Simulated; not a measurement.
## Point defect B on the Si site + 1 H in 3C silicon carbide

Computed with PBE, PAW (plane waves to 420 eV). Cell and caveats: 64-site cell; 2×2×2 shifted k-points; start: the Si site; H antibonding at the dopant, from where it relaxed to the bond centre between B and a C atom; not converged in cell size.

Neighbours after relaxation, in Å: of the B atom: H 1.57, C 1.65, C 1.65, C 1.65; of the H atom: C 1.09, B 1.57.

Formation energies E_f are those of the neutral cell. Chemical conditions: C-rich (Δμ(Si) = -0.41 eV, Δμ(H) = -0.32 eV, Δμ(B) = -0.13 eV, bounded by CH4 molecule, B4C (Cm); only phases computed here count, gases as isolated molecules at 0 K); Si-rich (Δμ(Si) = 0.00 eV, Δμ(H) = -0.22 eV, Δμ(B) = -0.024 eV, bounded by CH4 molecule, B4C (Cm); only phases computed here count, gases as isolated molecules at 0 K). Reference phases: B: alpha boron, H: H2 molecule in a box, Si: silicon.

```csv
charge,moment (μB),largest move off a lattice site (Å),"E_f, C-rich (eV)","E_f, Si-rich (eV)"
0,not spin-polarised,0.52,1.62,1.82
```

No other site or start that was run ended lower by more than 0.1 eV.
